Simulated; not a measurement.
ZnS in the zinc blende type, held in plane at the (001) lattices named and relaxed along the normal. Left out are strains over 5 % and unequal in-plane strains.

Values marked by level come from PBE (plane waves to 420 eV, PAW); r2SCAN (plane waves to 500 eV, PAW); PBE with spin-orbit coupling (plane waves to 420 eV, PAW); HSE06 (plane waves to 420 eV, PAW); HSE06 with spin-orbit coupling (plane waves to 420 eV, PAW). Geometries and values that name no level are of the first. Values not marked SOC have no spin–orbit coupling; PBE gaps are too small against experiment. HSE06 ran on meshes of its own (6×6×4, 5×5×4, 5×5×3, 4×4×3); its edges and gaps are taken over the mesh and over extra points off it, mostly where PBE has its edges.

```
in-plane lattice of  in-plane strain (%)  strain along the normal (%)
-------------------  -------------------  ---------------------------
BeSe                              -4.880                         5.44
ZnS -1 %                          -1.000                         1.14
Si                                0.5200                        -0.60
ZnS +2 %                           2.000                     withheld
ZnSe -3 %                          2.160                        -2.53
ZnSe -2 %                          3.210                        -3.80
BeTe                               4.050                        -4.83
MgS                                4.680                        -5.60
```

Question: Fit y = a + b x to the rows shown by least squares, with x the second column and y the third, and predict the withheld row.

Answer: The fit gives a = -0.097 and b = -1.16, with a root-mean-square miss of 0.079 on the rows shown. At x = 2.000 it predicts -2.42; the run gives -2.34, a miss of -0.08.
